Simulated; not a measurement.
One structure in several materials: (0001) film, 7 layers, bare. Model cells with vacuum, each cut from its own PBE crystal and relaxed in the symmetry of the start; in-plane lattice held, smallest surface cell. Spin was allowed only where a name says so.

Candidates: Be (hcp); Sc (hcp); Co (hcp), spin-polarised, net moment 11.5 μB; Y (hcp). Spin-orbit coupling is left out.

Task: Rank these by work function (lowest first), as PBE gives it.

Result: Y (hcp) (3.3 eV), Sc (hcp) (3.5 eV), Co (hcp), spin-polarised, net moment 11.5 μB (5.0 eV), Be (hcp) (5.3 eV)
